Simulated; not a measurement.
Consider interstitial H in CaS (Fm-3m), charge state +1. Calculation: PBE, PAW (plane waves to 420 eV).

64-site cell at the relaxed PBE lattice, the Γ point alone, smearing 0.01 eV, spin-restricted, no finite-size correction. Energies are static. The charge state is imposed; whether it is stable for some Fermi level was not computed. Sites that were not tried may lie lower.

Barriers: single points on a 2×2×2 k-point mesh shifted by half a step at the bands' geometries.

Relaxed starting cell (atoms counted from 1):

```yaml
crystal:
  lattice:
    - [11.42359, 0.00000, 0.00000]
    - [0.00000, 11.42359, 0.00000]
    - [0.00000, 0.00000, 11.42359]
  atoms:
    - { symbol: Ca, position: [0.98540, 0.00474, 0.99544] }
    - { symbol: Ca, position: [0.99801, 0.00048, 0.49881] }
    - { symbol: Ca, position: [0.99801, 0.50137, 0.99969] }
    - { symbol: Ca, position: [0.99912, 0.50061, 0.49956] }
    - { symbol: Ca, position: [0.50878, 0.99746, 0.00271] }
    - { symbol: Ca, position: [0.50195, 0.99987, 0.50179] }
    - { symbol: Ca, position: [0.50195, 0.49837, 0.00030] }
    - { symbol: Ca, position: [0.50068, 0.49980, 0.50037] }
    - { symbol: S, position: [0.24963, 0.99975, 0.00030] }
    - { symbol: S, position: [0.24975, 0.00002, 0.50192] }
    - { symbol: S, position: [0.24975, 0.49823, 0.00015] }
    - { symbol: S, position: [0.24988, 0.50018, 0.49999] }
    - { symbol: S, position: [0.74799, 0.00003, 0.00015] }
    - { symbol: S, position: [0.74991, 0.00015, 0.49999] }
    - { symbol: S, position: [0.74991, 0.50018, 0.00002] }
    - { symbol: S, position: [0.74990, 0.50017, 0.50000] }
    - { symbol: Ca, position: [0.99959, 0.25128, 0.25030] }
    - { symbol: Ca, position: [0.99869, 0.25087, 0.74929] }
    - { symbol: Ca, position: [0.00066, 0.75094, 0.24923] }
    - { symbol: Ca, position: [0.99958, 0.74986, 0.74888] }
    - { symbol: Ca, position: [0.50060, 0.25086, 0.25120] }
    - { symbol: Ca, position: [0.49906, 0.24933, 0.75084] }
    - { symbol: Ca, position: [0.50102, 0.74986, 0.25031] }
    - { symbol: Ca, position: [0.50057, 0.74898, 0.74933] }
    - { symbol: S, position: [0.25007, 0.25046, 0.25055] }
    - { symbol: S, position: [0.24897, 0.24624, 0.75393] }
    - { symbol: S, position: [0.25060, 0.75468, 0.24549] }
    - { symbol: S, position: [0.25004, 0.74961, 0.74973] }
    - { symbol: S, position: [0.75006, 0.24999, 0.24984] }
    - { symbol: S, position: [0.74892, 0.24934, 0.75083] }
    - { symbol: S, position: [0.75086, 0.75105, 0.24912] }
    - { symbol: S, position: [0.75004, 0.75033, 0.75019] }
    - { symbol: Ca, position: [0.25446, 0.00473, 0.26451] }
    - { symbol: Ca, position: [0.24718, 0.99746, 0.74112] }
    - { symbol: Ca, position: [0.25021, 0.50135, 0.25189] }
    - { symbol: Ca, position: [0.24960, 0.49837, 0.74794] }
    - { symbol: Ca, position: [0.75109, 0.00047, 0.25189] }
    - { symbol: Ca, position: [0.74811, 0.99987, 0.74796] }
    - { symbol: Ca, position: [0.75034, 0.50060, 0.25077] }
    - { symbol: Ca, position: [0.74952, 0.49980, 0.74921] }
    - { symbol: S, position: [0.00439, 0.00090, 0.24551] }
    - { symbol: S, position: [0.99934, 0.00034, 0.74971] }
    - { symbol: S, position: [0.00078, 0.50113, 0.24912] }
    - { symbol: S, position: [0.00005, 0.50033, 0.75018] }
    - { symbol: S, position: [0.50019, 0.00033, 0.25056] }
    - { symbol: S, position: [0.49595, 0.99928, 0.75394] }
    - { symbol: S, position: [0.49971, 0.50033, 0.24985] }
    - { symbol: S, position: [0.49906, 0.49920, 0.75084] }
    - { symbol: Ca, position: [0.24715, 0.25907, 0.00273] }
    - { symbol: Ca, position: [0.24961, 0.25220, 0.50178] }
    - { symbol: Ca, position: [0.25444, 0.73560, 0.99545] }
    - { symbol: Ca, position: [0.25021, 0.74828, 0.49881] }
    - { symbol: Ca, position: [0.74812, 0.25221, 0.00029] }
    - { symbol: Ca, position: [0.74953, 0.25096, 0.50037] }
    - { symbol: Ca, position: [0.75108, 0.74828, 0.99969] }
    - { symbol: Ca, position: [0.75033, 0.74939, 0.49957] }
    - { symbol: S, position: [0.99934, 0.25046, 0.99983] }
    - { symbol: S, position: [0.00006, 0.24999, 0.49983] }
    - { symbol: S, position: [0.00439, 0.75467, 0.99929] }
    - { symbol: S, position: [0.00078, 0.75105, 0.49904] }
    - { symbol: S, position: [0.49596, 0.24624, 0.00092] }
    - { symbol: S, position: [0.49907, 0.24934, 0.50097] }
    - { symbol: S, position: [0.50017, 0.74960, 0.99986] }
    - { symbol: S, position: [0.49970, 0.75033, 0.49985] }
    - { symbol: H, position: [0.18030, 0.93051, 0.06962] }
```
Cell charge +1.

End state 1 differs by these moves (Å; atoms that move under 0.08 Å are left out):

```json
[
 {"atom": "1", "element": "Ca", "Δx": "0.04", "Δy": "0.16", "Δz": "0.04"},
 {"atom": "3", "element": "Ca", "Δx": "0.07", "Δy": "-0.10", "Δz": "0.01"},
 {"atom": "5", "element": "Ca", "Δx": "-0.13", "Δy": "0.04", "Δz": "-0.03"},
 {"atom": "9", "element": "S", "Δx": "-0.12", "Δy": "-0.12", "Δz": "0.00"},
 {"atom": "15", "element": "S", "Δx": "0.06", "Δy": "0.06", "Δz": "0.00"},
 {"atom": "19", "element": "Ca", "Δx": "-0.01", "Δy": "-0.01", "Δz": "0.11"},
 {"atom": "20", "element": "Ca", "Δx": "0.01", "Δy": "0.01", "Δz": "-0.08"},
 {"atom": "27", "element": "S", "Δx": "-0.02", "Δy": "-0.08", "Δz": "0.03"},
 {"atom": "33", "element": "Ca", "Δx": "-0.08", "Δy": "-0.08", "Δz": "-0.16"},
 {"atom": "34", "element": "Ca", "Δx": "0.01", "Δy": "0.01", "Δz": "0.09"},
 {"atom": "41", "element": "S", "Δx": "-0.08", "Δy": "-0.02", "Δz": "0.03"},
 {"atom": "49", "element": "Ca", "Δx": "0.04", "Δy": "-0.14", "Δz": "-0.03"},
 {"atom": "51", "element": "Ca", "Δx": "0.16", "Δy": "0.04", "Δz": "0.04"},
 {"atom": "55", "element": "Ca", "Δx": "-0.10", "Δy": "0.07", "Δz": "0.01"},
 {"atom": "65", "element": "H", "Δx": "-1.04", "Δy": "-1.04", "Δz": "-0.71"}
]
```

Estimate the forward and backward barriers to end state 1 that PBE, PAW returns for this input.

forward 0.21 eV, backward 0.18 eV; at the saddle point atom 65 has neighbours 2 S at 1.70 Å. The saddle point's order was not checked, and it lies on a symmetry element of the cell, where a band can be held.
